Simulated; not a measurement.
The parent structure is SrCl2 in the fluorite structure (space group Fm-3m, No. 225; a = 6.9078 Å). Axes: x, y, z lie along the cube axes.

Level of theory: PBEsol, spin-orbit coupling left out.

Now apply this change: an isotropic linear strain of +0.50 %; the atoms relax in the strained cell.

### Question
Predict the stress tensor and what it implies for the stiffness.

### Answer
Stress of the strained cell less that of the base (GPa, compression positive):
```
  -0.55    0.00    0.00
   0.00   -0.55    0.00
   0.00    0.00   -0.55
```

Then B = −ΔP/(ΔV/V₀) with ΔV/V₀ = 0.0151 gives secant stiffness values (nonlinear terms included at this strain): B ≈ 37 GPa.

Stability against distortions was not tested.
